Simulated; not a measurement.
## Reaction energy: levels of theory

We look at the reaction energy. Reaction: Ti (hcp) + Si (diamond) + 2 TiC (rock salt) → Ti3SiC2 (P6₃/mmc). A negative value means that the right-hand side lies lower.

Ti3SiC2 (P6₃/mmc), 12 atoms in the cell; spin state with PBE: run without spin. Conventional cell: a = 3.0723 Å, b = 3.0723 Å, c = 17.7299 Å, α = 90.00°, β = 90.00°, γ = 120.00°.

TiC (rock salt, Fm-3m), 2 atoms in the cell; spin state with PBE: run without spin. Conventional cell: a = 4.333 Å, b = 4.333 Å, c = 4.333 Å, α = 90.00°, β = 90.00°, γ = 90.00°.

Method: PAW, neutral cells at 0 K with nuclei at rest, on structures from PBE. The program runs with its PAW set soft_1. Other levels take these structures, unless marked own geometry. The lattices are those relaxed with PBE, so at other levels the solids can be strained, which adds to the spread. A dispersion term (D3(BJ), or D4 for r2SCAN) was computed beside these levels and is taken off wherever the name lacks it. Space groups of crystals are read within 0.01 Å.

| Functional | value (eV) |
|---|---|
| PBE | -1.71 |
| PBE+D3(BJ) | (withheld) |
| LDA | -1.90 |
| PBEsol | (withheld) |
| RPBE | -1.64 |
| r2SCAN+D4 | -1.69 |
| r2SCAN (own geometry) | -1.66 |

Question: Some entries are withheld; supply them.

Answer: 
- PBE+D3(BJ), value (eV): -1.82
- PBEsol, value (eV): -1.88

The levels shown span 0.26 eV, from LDA (-1.90) to RPBE (-1.64).

Rough cost of one single point on Ti3SiC2 (P6₃/mmc), against PBEsol's on the same shared machine and with each level's own mesh and cutoff: r2SCAN about 3 times.
